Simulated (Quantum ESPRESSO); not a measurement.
A self-consistent single point of InF3 (R-3c, 8 atoms in the cell) with Quantum ESPRESSO.

Method of the run: LDA (PZ), GBRV 1.5 ultrasoft (LDA) pseudopotentials (plane waves; Quantum ESPRESSO).

```
CELL_PARAMETERS angstrom
      2.60214    -1.50235     4.90751
      0.00000     3.00469     4.90751
     -2.60214    -1.50235     4.90751
ATOMIC_POSITIONS crystal
  In 0.50000 0.50000 0.50000
  In 0.00000 0.00000 0.00000
  F  0.39571 0.75000 0.10429
  F  0.60429 0.25000 0.89571
  F  0.10429 0.39571 0.75000
  F  0.89571 0.60429 0.25000
  F  0.75000 0.10429 0.39571
  F  0.25000 0.89571 0.60429
```

Reference input (self-consistent single point, DFT, LDA (PZ), plane waves, GBRV 1.5 ultrasoft (LDA) pseudopotentials): ecutwfc = 40 Ry; ecutrho = 200 Ry; occupations = smearing; smearing = fd; degauss = 0.0036749 Ry; potentials = {In: in_lda_v1.4.uspp.F.UPF, F: f_lda_v1.4.uspp.F.UPF}; K_POINTS = automatic 5 5 5 0 0 0; conv_thr = 1e-11 Ry; mixing_beta = 0.7. This run's input differs from it in these lines:

```diff
@@ -38,3 +38,3 @@
 K_POINTS {automatic}
-5 5 5  0 0 0
+6 6 6  0 0 0
```

Output (repeated stretches shortened):

```
     Self-consistent Calculation

     iteration #  1     ecut=    40.00 Ry     beta= 0.70

---- Real-time Memory Report at c_bands before calling an iterative solver
           162 MiB given to the printing process from OS
           102 MiB allocation reported by mallinfo(arena+hblkhd)
------------------

     total energy              =    -557.69646588 Ry
     estimated scf accuracy    <       1.01942541 Ry

     iteration #  2     ecut=    40.00 Ry     beta= 0.70

---- Real-time Memory Report at c_bands before calling an iterative solver
           261 MiB given to the printing process from OS
   [... lines left out ...]

---- Real-time Memory Report at c_bands before calling an iterative solver
           268 MiB given to the printing process from OS
           140 MiB allocation reported by mallinfo(arena+hblkhd)
------------------

     total energy              =    -558.06957419 Ry
     estimated scf accuracy    <          1.6E-10 Ry

     iteration #  9     ecut=    40.00 Ry     beta= 0.70

---- Real-time Memory Report at c_bands before calling an iterative solver
           268 MiB given to the printing process from OS
           141 MiB allocation reported by mallinfo(arena+hblkhd)
------------------
     End of self-consistent calculation

     the Fermi energy is     2.5455 ev

!    total energy              =    -558.06957419 Ry
     estimated scf accuracy    <          1.1E-12 Ry
     smearing contrib. (-TS)   =      -0.00000000 Ry
     internal energy E=F+TS    =    -558.06957419 Ry

     convergence has been achieved in   9 iterations

     Forces acting on atoms (cartesian axes, Ry/au):

     atom    1 type  1   force =    -0.00000000    0.00000000   -0.00000000
     atom    2 type  1   force =     0.00000000   -0.00000000   -0.00000000
     atom    3 type  2   force =    -0.00998814    0.00000000    0.00000000
     atom    4 type  2   force =     0.00998814    0.00000000    0.00000000
     atom    5 type  2   force =     0.00499407   -0.00864999   -0.00000000
   [... lines left out ...]

     Total force =     0.024466     Total SCF correction =     0.000000

          total   stress  (Ry/bohr**3)                   (kbar)     P=      -59.18
  -0.00039291  -0.00000000  -0.00000000          -57.80       -0.00       -0.00
   0.00000000  -0.00039291  -0.00000000            0.00      -57.80       -0.00
   0.00000000  -0.00000000  -0.00042114            0.00       -0.00      -61.95

   JOB DONE.
```

The run converged in 9 iterations. Against the reference run the free energy stays essentially unchanged (within 1 meV/atom), the pressure stays at -5.92 GPa, the largest force stays at 0.257 eV/Å and the gap on the mesh goes from 3.998 to 3.975 eV.

The starting cell comes from a database of computed structures (which also holds hypothetical and non-ambient phases and stackings), without a prior relaxation at this level. With a pressure of about -6 GPa the cell is away from its equilibrium volume at this level.

Cost on one core of a shared machine: roughly 1 min.
